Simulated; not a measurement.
A thermal frame of Pt (fcc), cell Pt32, with the crystal as the starting point, held near 7 GPa [in the run: it stayed crystalline; mean temperature 272 K (target 300 K); density 21.08 g/cm³, volume +2 % from the start crystal's], from MD with PBE at 300 K. Method: PBE (plane waves, PAW).

```json
{
  "plane_wave_cutoff": "420 eV",
  "k-points": "2x2x2 mesh shifted by half a step",
  "Fermi-Dirac width": "0.086 eV",
  "spin": "not polarised; no spin-orbit coupling"
}
```

A check of the k-sampling: on the last frame of the same run a denser mesh moved the PBE forces by 0.031 eV/Å rms, the static pressure by 0.38 GPa and the free energy by -3 meV/atom.

```xyz
32
Lattice="7.8937 0.0000 0.0000 0.0000 7.8937 0.0000 0.0000 0.0000 7.8937" Properties=species:S:1:pos:R:3:forces:R:3 pbc="T T T"
Pt    0.0247   -0.1021   -0.0195  -0.495   0.057  -0.300
Pt   -0.0195    2.0277    1.9397   0.057  -0.802  -0.084
Pt    2.0088   -0.0030    1.9292  -0.421  -0.217  -0.345
Pt    1.8820    1.9152    0.0032   0.663  -0.048  -0.461
Pt   -0.0140   -0.0489    3.7803  -0.472   0.335   0.788
Pt   -0.1642    1.8678    5.9234   0.564  -0.008  -0.810
Pt    1.8838    0.0461    5.7484   0.077  -0.439   0.640
Pt    1.9411    2.0022    3.8782  -0.410  -0.227  -0.192
Pt   -0.0260    3.8352   -0.0222  -0.054   1.117  -0.640
Pt   -0.0596    5.8831    1.9216   0.179   0.180  -0.285
Pt    1.9496    3.9650    1.8598   0.331  -0.301   0.145
Pt    1.9159    5.8403   -0.1403  -0.035   0.213   0.249
Pt   -0.0433    3.9401    3.8385   0.336   0.019   0.512
Pt    0.0075    5.8283    5.8356  -0.306   0.518  -0.272
Pt    1.9508    3.8210    5.8179  -0.686   0.353  -0.046
Pt    1.9840    5.9116    3.8444  -0.327  -0.098   0.043
Pt    3.8558   -0.1222   -0.0873   0.152   0.746   0.074
Pt    3.9806    1.9388    1.8855  -0.759   0.744  -1.011
Pt    5.8928    0.0475    1.8876   0.163  -1.194   0.058
Pt    5.9302    1.9442    0.0012  -0.596  -0.108  -0.668
Pt    3.9087    0.1270    3.8292   0.170  -1.069   0.731
Pt    3.9307    1.9492    5.9468   0.097  -0.361  -0.649
Pt    5.7632   -0.0794    5.8492   0.990   0.257  -0.143
Pt    5.8945    2.0224    3.7957   0.152  -0.482   1.028
Pt    3.9122    3.9605   -0.2618   0.164  -0.454   1.736
Pt    3.9270    5.8984    1.8627  -0.188   0.013  -0.107
Pt    5.8400    3.9715    1.8880  -0.023   0.056  -0.311
Pt    5.9056    5.8434   -0.0995   0.152   0.387  -0.035
Pt    3.8625    3.8891    3.8085   0.353   0.422   0.547
Pt    3.8436    5.8988    5.8095   0.251   0.275  -0.555
Pt    5.9369    3.9367    5.7702  -0.378  -0.330   0.343
Pt    5.8073    5.8939    3.8685   0.304   0.446   0.017
```

The free energy on this k-sampling (the code's own zero, frozen cores included) is -400735.7 eV and the static pressure (no kinetic part) is 6.51 GPa. The rms force component is 0.493 eV/Å. The largest force comes out as 1.80 eV/Å on atom 25.
